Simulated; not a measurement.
Consider a 12-atom supercell of Mg2Si (space group Fm-3m, No. 225) at its relaxed geometry.

```xyz
12
Lattice="-6.3379 0.0000 0.0000 0.0000 0.0000 6.3379 0.0000 6.3379 0.0000" Properties=species:S:1:pos:R:3 pbc="T T T"
Si     0.0000     0.0000     0.0000
Si    -3.1689     3.1689     0.0000
Si    -3.1689     0.0000     3.1689
Si     0.0000     3.1689     3.1689
Mg    -4.7534     1.5845     1.5845
Mg    -1.5845     4.7534     1.5845
Mg    -1.5845     1.5845     4.7534
Mg    -4.7534     4.7534     4.7534
Mg    -1.5845     4.7534     4.7534
Mg    -4.7534     1.5845     4.7534
Mg    -4.7534     4.7534     1.5845
Mg    -1.5845     1.5845     1.5845
```

The values are results of DFT with r2SCAN, PAW potentials and a 500 eV plane-wave cutoff, spin-orbit coupling left out, not measurements.

Base values:

```
Item        Value
--------  -------
Pressure  0.0 GPa
```

Modification: one H atom is added in an open site, starting 2.74 Å from the nearest host atom, atoms relaxed at fixed cell, starting from a slightly rattled geometry.

What happens to the largest displacement of a host atom from its site in the perfect cell?

The largest displacement of a host atom from its site in the perfect cell is 0.06 Å.

Predict the new final site of the added atom.

The final site of the added atom comes out as 1 Si at 1.66 Å and 4 Mg at 2.27 Å (square pyramidal).

How does this affect the pressure?

The pressure goes from zero to 0.4 GPa.

Other magnetic orders, which the real material may have, were not ruled out. In so small a cell the defect repeats every few ångströms: this is an ordered compound, not a dilute defect. A case with no gap was solved on a k-mesh chosen for an insulator, which is coarse for it. Seeded moments were not kept for H interstitial (started 2.74 Å from the nearest host atom). The defect cell is spin-polarised and ends with 0.0 μB.
